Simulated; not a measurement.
The parent structure is KNbO₃ (space group P4mm, No. 99).

```xyz
5
Lattice="3.9753 0.0000 0.0000 0.0000 3.9753 0.0000 0.0000 0.0000 4.1075" Properties=species:S:1:pos:R:3 pbc="T T T"
Nb     1.9877     1.9877     1.8581
K      0.0000     0.0000     3.8416
O      1.9877     1.9877     3.7033
O      1.9877     0.0000     1.6775
O      0.0000     1.9877     1.6775
```

Method: r2SCAN (PAW, no spin-orbit coupling).

For the base:

| Quantity | Value |
|---|---|
| Pressure | 0.00 GPa |
| Band gap | 2.00 eV |

The change: an isotropic linear strain of +5.01 %, atoms relaxed at fixed cell.

**Question.** How does this affect the pressure?

**Answer.** The pressure (mean of the normal stresses, compression positive) goes from zero to -14.94 GPa.

**Question.** Estimate the effect on the band gap.

**Answer.** The band gap shrinks by 0.30 eV to 1.70 eV.

Whether these cells are dynamically stable was not tested. This is not the structure that KNbO3 has at room temperature and ambient pressure.
